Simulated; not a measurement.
InSb (zinc blende), cell In32Sb32, begun in the crystal structure, held near 4 GPa, above the pressure where another phase becomes the stable one in the real material [in the run: it stayed crystalline; mean temperature 296 K (target 300 K)]; MD at a mean temperature of 296 K and a mean pressure of 4.0 GPa, 4.2 ps sampled (in preparation the cell's shape was held), k-points: Γ only, no spin polarisation or spin-orbit coupling.

Prepared at the same level. On the run's last frame a denser k-mesh moved the forces by 0.055 eV/Å rms, the static pressure by -0.85 GPa and the free energy by -77 meV/atom, which is about how far such values are converged. Warnings of the run: stress scf threshold loose, symmetry auto disabled.

### Question
Give the In-Sb-In angle; first peak of g(In-In) at the level PBE run with an electronic-structure code.

### Answer

In-Sb-In angle: mean 109°, spread 6°, most frequent near 110°
first peak of g(In-In): 4.60 Å, height 6.6
